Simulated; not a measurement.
```xyz
18
Lattice="3.8879 0.0000 0.0000 -1.9439 3.3670 0.0000 0.0000 0.0000 28.6832" Properties=species:S:1:pos:R:3 pbc="T T T"
Ga     0.0000     0.0000    -0.0010
P      0.0000     0.0000     2.3946
Ga     0.0000     4.4893     3.1926
P      0.0000     4.4893     5.5746
Ga     0.0000     2.2447     6.3709
P      0.0000     2.2447     8.7535
Ga     0.0000     0.0000     9.5550
P      0.0000     0.0000    11.9494
Ga     0.0000     2.2447    12.7523
P      0.0000     2.2447    15.1462
Ga     0.0000     0.0000    15.9443
P      0.0000     0.0000    18.3267
Ga     0.0000     4.4893    19.1230
P      0.0000     4.4893    21.5054
Ga     0.0000     2.2447    22.3070
P      0.0000     2.2447    24.7026
Ga     0.0000     4.4893    25.5002
P      0.0000     4.4893    27.8811
```

Calculation: PBE (plane waves to 420 eV, PAW). No spin–orbit coupling; PBE gaps are too small against experiment. Its k-point mesh 9×9×2, Fermi–Dirac width 0.01 eV.

Question: Which polytype is this, and how does it compare with the cubic form?

Answer: GaP 9H (hcchhcchc), stacking ACBABACBC, hexagonality 44 %, space group P3m1 (a stacking that need not occur in nature); +3.8 meV/atom against 3C, layer spacing over a = 0.8197 (ideal 0.8165).
